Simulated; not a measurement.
## Y-slab (√7×√7) on GaN-ML (3×3), twisted by 160.9° (the planes next to the gap being N below and Y above; GaN-ML a predicted or substrate-bound sheet, here free; layers strained to one cell); the local minimum reached from a spacing of 2.1 Å, and another start can end elsewhere

These are PBE+D3(BJ) (plane waves to 420 eV, PAW) values and carry that method's errors. No spin–orbit coupling. Its k-point mesh 4×4×1, Fermi–Dirac width 0.05 eV. A dipole correction is on.

* **gap between facing atomic planes**: 0.60 Å
* **step of the vacuum level across the stack (top less bottom)**: -0.57 eV
* **in-plane strain of Y-slab against the same thin slab relaxed alone**: +2.6 %
* **interaction energy of the frozen layers**: -504.4 meV/Å²
* **interaction energy without the D3 term at this geometry**: -474.9 meV/Å²
* **work functions of the lower and upper faces**: 3.84 and 3.27 eV
* **estimate of the barrier from a rigid shift of the sheet's edges**: withheld, since binding this strong or this close can mix the sheet's bands with the metal's
* **work function of the Y-slab's lower face, with the slab alone and frozen as in the stack**: 3.38 eV
* **electron barrier by the Schottky–Mott rule, from the layers frozen as in the stack**: not defined, since the GaN sheet, distorted as in the stack and taken alone, has no band gap on this mesh

```yaml
crystal:
  lattice:
    - [9.62114, 0.00000, 0.00000]
    - [-4.81057, 8.33215, 0.00000]
    - [0.00000, 0.00000, 29.53000]
  atoms:
    - { symbol: Ga, position: [0.11438, 0.23494, 0.30224] }
    - { symbol: Ga, position: [0.17451, 0.50395, 0.28089] }
    - { symbol: Ga, position: [0.12057, 0.88562, 0.30224] }
    - { symbol: Ga, position: [0.44091, 0.21685, 0.31460] }
    - { symbol: Ga, position: [0.49605, 0.67055, 0.28089] }
    - { symbol: Ga, position: [0.32945, 0.82549, 0.28089] }
    - { symbol: Ga, position: [0.78315, 0.22405, 0.31460] }
    - { symbol: Ga, position: [0.77595, 0.55909, 0.31460] }
    - { symbol: Ga, position: [0.76506, 0.87943, 0.30224] }
    - { symbol: N, position: [0.21508, 0.11427, 0.32520] }
    - { symbol: N, position: [0.16427, 0.40857, 0.35601] }
    - { symbol: N, position: [0.24430, 0.83573, 0.35601] }
    - { symbol: N, position: [0.56875, 0.13116, 0.33526] }
    - { symbol: N, position: [0.56241, 0.43125, 0.33526] }
    - { symbol: N, position: [0.59143, 0.75570, 0.35601] }
    - { symbol: N, position: [0.88573, 0.10081, 0.32520] }
    - { symbol: N, position: [0.86884, 0.43759, 0.33526] }
    - { symbol: N, position: [0.89919, 0.78492, 0.32520] }
    - { symbol: Y, position: [0.79451, 0.77772, 0.39609] }
    - { symbol: Y, position: [0.98321, 0.20549, 0.39609] }
    - { symbol: Y, position: [0.08661, 0.58578, 0.37627] }
    - { symbol: Y, position: [0.22228, 0.01679, 0.39609] }
    - { symbol: Y, position: [0.41422, 0.50083, 0.37627] }
    - { symbol: Y, position: [0.49917, 0.91339, 0.37627] }
    - { symbol: Y, position: [0.66667, 0.33333, 0.39552] }
    - { symbol: Y, position: [0.76243, 0.96146, 0.49398] }
    - { symbol: Y, position: [0.90790, 0.38687, 0.49311] }
    - { symbol: Y, position: [0.03854, 0.80097, 0.49398] }
    - { symbol: Y, position: [0.19903, 0.23757, 0.49398] }
    - { symbol: Y, position: [0.33333, 0.66667, 0.49203] }
    - { symbol: Y, position: [0.47897, 0.09210, 0.49311] }
    - { symbol: Y, position: [0.61313, 0.52103, 0.49311] }
    - { symbol: Y, position: [0.80952, 0.76190, 0.58724] }
    - { symbol: Y, position: [0.95238, 0.19048, 0.58724] }
    - { symbol: Y, position: [0.09524, 0.61905, 0.58774] }
    - { symbol: Y, position: [0.23810, 0.04762, 0.58724] }
    - { symbol: Y, position: [0.38095, 0.47619, 0.58774] }
    - { symbol: Y, position: [0.52381, 0.90476, 0.58774] }
    - { symbol: Y, position: [0.66667, 0.33333, 0.58717] }
    - { symbol: Y, position: [0.76190, 0.95238, 0.68051] }
    - { symbol: Y, position: [0.90476, 0.38095, 0.68128] }
    - { symbol: Y, position: [0.04762, 0.80952, 0.68051] }
    - { symbol: Y, position: [0.19048, 0.23810, 0.68051] }
    - { symbol: Y, position: [0.33333, 0.66667, 0.68037] }
    - { symbol: Y, position: [0.47619, 0.09524, 0.68128] }
    - { symbol: Y, position: [0.61905, 0.52381, 0.68128] }
```
